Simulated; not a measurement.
The parent structure is InAs in the zinc blende structure (space group F-43m, No. 216; a = 6.109 Å).

Structures relaxed with plane-wave PAW DFT at the r2SCAN level (unnamed code 500 eV), no spin-orbit coupling.

Base:

Simulated powder pattern, Co Kα, λ = 1.79026 Å (kinematic, ideal powder, no thermal factors, no anomalous dispersion; the 14 strongest lines at most, above 2 %, up to 2θ = 90°):

| 2θ (°) | I/Imax (%) | hkl |
|---|---|---|
| 29.40 | 100 | (111) |
| 34.08 | 4.0 | (200) |
| 48.97 | 72 | (220) |
| 58.15 | 45 | (311) |
| 71.76 | 12 | (400) |
| 79.39 | 18 | (331) |

Now apply this change: P replaces 75.0 % of the As, ordered in a cell of 8 atoms (starting symmetry R3m) and fully relaxed.

Starting cell:

```yaml
crystal:
  lattice:
    - [-2.97943, 0.00000, -2.97943]
    - [-2.97943, 2.97943, 0.00000]
    - [5.95886, 8.93829, -8.93829]
  atoms:
    - { symbol: P, position: [0.93750, 0.93750, 0.18750] }
    - { symbol: As, position: [0.18750, 0.18750, 0.43750] }
    - { symbol: P, position: [0.43750, 0.43750, 0.68750] }
    - { symbol: P, position: [0.68750, 0.68750, 0.93750] }
    - { symbol: In, position: [0.00000, 0.00000, 0.00000] }
    - { symbol: In, position: [0.25000, 0.25000, 0.25000] }
    - { symbol: In, position: [0.50000, 0.50000, 0.50000] }
    - { symbol: In, position: [0.75000, 0.75000, 0.75000] }
```

After the change:

Simulated powder pattern, Co Kα, λ = 1.79026 Å (kinematic, ideal powder, no thermal factors, no anomalous dispersion; the 14 strongest lines at most, above 2 %, up to 2θ = 90°):

| 2θ (°) | I/Imax (%) | hkl |
|---|---|---|
| 7.46 | 2.8 | (003) |
| 30.17 | 100 | (104) |
| 34.98 | 18 | (018) |
| 50.29 | 30 | (1 0 16) |
| 50.31 | 30 | (110) |
| 59.77 | 11 | (0 1 20) |
| 59.79 | 33 | (024) |
| 62.75 | 3.5 | (208) |
| 73.89 | 9.5 | (0 2 16) |
| 81.81 | 4.3 | (1 0 28) |
| 81.83 | 4.5 | (2 0 20) |
| 81.86 | 9.1 | (214) |
| 84.43 | 2.9 | (1 1 24) |
| 84.46 | 3.0 | (128) |

The indices refer to each structure's own conventional cell; one index is shown for lines that coincide. The space group is now R3m (No. 160).

Each cell is one ordered arrangement of few atoms, which overstates ordering effects compared with a random alloy. Whether these cells are dynamically stable was not tested.
